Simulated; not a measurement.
LaAlO$_{3}$ (Pm-3m), PBE with spin-orbit coupling, rigid bands run with an electronic-structure code: Condition of this run: functional PBE, cell relaxed with it. band gap 3.49 eV, N_c = 2.52e19 cm⁻³ and N_v = 4.50e20 cm⁻³ at 300 K, conductivity masses of 0.633 mₑ (electrons) and 1.62 mₑ (holes). Take k_BT = 0.02585 eV.

Q: A film of it is 5 nm thick. Estimate the confinement energies in an infinite well.

A: ħ²π²/(2m t²) = 0.376 eV·nm²/(m/mₑ × t²) gives 23.8 meV for electrons and 9.28 meV for holes, so the gap would widen to about 3.52 eV. Finite barriers and nonparabolic bands lower this, and with several valleys or bands the heaviest mass along the normal sets the lowest level, not this average.

Q: What thermal injection velocity √(2k_BT/πm) limits a ballistic channel?

A: 6.76e6 cm/s for electrons and 4.23e6 cm/s for holes, a ratio of √(m_h/m_e) = 1.60, for dilute carriers.

Q: Find the intrinsic carrier density and the intrinsic Fermi level.

A: n_i = √(N_c N_v) exp(−E_g/2k_BT) = 1.06e20 × exp(−67.50) = 5.2e-10 cm⁻³. The level lies (k_BT/2) ln(N_v/N_c) = 37 meV from mid-gap (positive towards the conduction band). Each 0.1 eV added to the gap lowers n_i by a factor of 6.9.

Rigid, parabolic bands with the computed gap; masses take one relaxation time for all states.

LaAlO3 (Pm-3m): a high-temperature phase held by its symmetry.
